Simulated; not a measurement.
The parent structure is Si3N4 (space group Fd-3m, No. 227).

```xyz
14
Lattice="0.0000 3.8947 3.8947 3.8947 0.0000 3.8947 3.8947 3.8947 0.0000" Properties=species:S:1:pos:R:3 pbc="T T T"
Si     4.8683     4.8683     4.8683
Si     4.8683     2.9210     2.9210
Si     2.9210     4.8683     2.9210
Si     2.9210     2.9210     4.8683
Si     1.9473     1.9473     1.9473
Si     0.0000     0.0000     0.0000
N      6.7575     6.7575     6.7575
N      6.7575     4.9264     4.9264
N      4.9264     6.7575     4.9264
N      4.9264     4.9264     6.7575
N      2.9791     2.9791     2.9791
N      2.9791     4.8102     4.8102
N      4.8102     2.9791     4.8102
N      4.8102     4.8102     2.9791
```

Cartesian axes are those of the cell as printed.

Level of theory: plane-wave PAW DFT at the PBE level (unnamed code 420 eV), spin-orbit coupling left out.

Small strains at fixed cell, atoms relaxed; stresses less that of the base, compression positive, in the order xx, yy, zz, yz, xz, xy:

```json
[
 {"strain tensor components (%)": "0.78, -1.30, 0.19, 0.13, -1.23, -0.22", "stress (GPa)": "-1.72, 4.96, 0.26, -0.92, 7.85, 1.46"},
 {"strain tensor components (%)": "-0.10, -0.03, 1.06, 0.26, -1.11, 0.90", "stress (GPa)": "-1.09, -1.46, -4.92, -1.57, 7.05, -5.85"}
]
```

With σ_ii = C11 ε_ii + C12 (tr ε − ε_ii) and σ_ij = 2 C44 ε_ij (tension positive), least squares gives C11 ≈ 492 GPa, C12 ≈ 170 GPa and C44 ≈ 319 GPa (good to about 1 GPa or a few per cent; finite strains leave residuals up to 0.3 GPa). Then B = (C11 + 2 C12)/3 ≈ 277 GPa, C′ = (C11 − C12)/2 ≈ 161 GPa and the Zener ratio C44/C′ ≈ 2.0. The Born criteria for a cubic crystal are met. Phonon stability is a separate test, not made here.

Whether these cells are dynamically stable was not tested.
